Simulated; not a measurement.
A structure of blue-P on blue-P (blue-P a predicted or substrate-bound sheet, here free) off equilibrium:

```xyz
4
Lattice="3.2539 0.0000 0.0000 -1.6269 2.8179 0.0000 0.0000 0.0000 23.8300" Properties=species:S:1:pos:R:3 pbc="T T T"
P      0.0000     1.8786     9.0000
P      1.6269     0.9393    10.2400
P      0.0000     1.8786    13.5900
P      1.6269     0.9393    14.8300
```

All values below come from PBE (plane waves to 420 eV, PAW). Spin–orbit coupling is left out. Its k-point mesh 12×12×1, Fermi–Dirac width 0.01 eV. A dipole correction is on.

### Question
What forces act on the atoms (eV/Å, in the order given)?

### Answer
```csv
atom,Fx,Fy,Fz
P1,0.000,0.000,-0.150
P2,0.000,0.000,0.057
P3,0.000,0.000,-0.057
P4,0.000,0.000,0.150
```
